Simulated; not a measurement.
Consider a 12-atom cell of (Te,Se) started in the trigonal selenium type structure, site fractions Te 0.833, Se 0.167, short-range order -0.20 in the first shell of the mixed sites (0 is random, a negative value favours unlike neighbours), space group P1 at the end. Its relaxed cell:

```yaml
crystal:
  lattice:
    - [-4.26944, -0.00403, -5.81162]
    - [4.32044, 0.01423, -5.85212]
    - [-0.01582, -7.42243, 0.00702]
  atoms:
    - { symbol: Te, position: [0.43394, 0.22374, 0.50701] }
    - { symbol: Te, position: [0.93501, 0.72949, 0.49299] }
    - { symbol: Se, position: [0.21212, 0.45232, 0.99966] }
    - { symbol: Te, position: [0.70894, 0.97296, 0.00657] }
    - { symbol: Te, position: [0.47440, 0.84749, 0.35717] }
    - { symbol: Te, position: [0.98009, 0.34991, 0.34846] }
    - { symbol: Te, position: [0.24118, 0.09543, 0.87141] }
    - { symbol: Te, position: [0.74761, 0.59454, 0.85801] }
    - { symbol: Te, position: [0.56314, 0.43066, 0.13929] }
    - { symbol: Se, position: [0.06932, 0.93626, 0.12878] }
    - { symbol: Te, position: [0.31376, 0.68422, 0.65020] }
    - { symbol: Te, position: [0.82048, 0.18297, 0.64046] }
```

Values marked by level come from PBE+D3(BJ) (plane waves to 420 eV, PAW); PBE+D3(BJ) with spin-orbit coupling (plane waves to 420 eV, PAW); HSE06 (plane waves to 420 eV, PAW). Geometries and values that name no level are of the first. Values not marked SOC have no spin–orbit coupling. Its k-point mesh 3×3×3, Fermi–Dirac width 0.01 eV. HSE06 ran on meshes of its own (2×2×2); its edges and gaps are taken over the mesh and over extra points off it, mostly where PBE has its edges.

**Question.** Work out the volume per atom and the bond lengths from the relaxed cell above, and predict the gap.

**Answer.** The volume per atom is 30.98 Å³ and the Te–Te distances up to 3.343 Å, which take in contacts between chains as well as the shorter bonds within them, are 3.138 Å on average, from 2.883 Å upwards (19). The Se–Te bonds is 2.704 Å on average, from 2.691 to 2.718 (4) and the check of the structure type is not passed: over a tenth of the atoms count other neighbours than the ideal type within 1.2 times their shortest bond (scaled by covalent radii), so no mixing enthalpy is given. The PBE gap over the mesh and a search of the zone comes out as closed or nearly so, though on the 3×3×3 mesh alone it is 0.61 eV. The HSE06 gap (2×2×2 mesh) comes out as 0.42 eV and the PBE+SOC gap, with both edges on points of the 3×3×3 mesh, is 0.35 eV. It compares with the PBE gap on that mesh, not with the one from the search, so it doesn't show that spin–orbit coupling opens a gap.
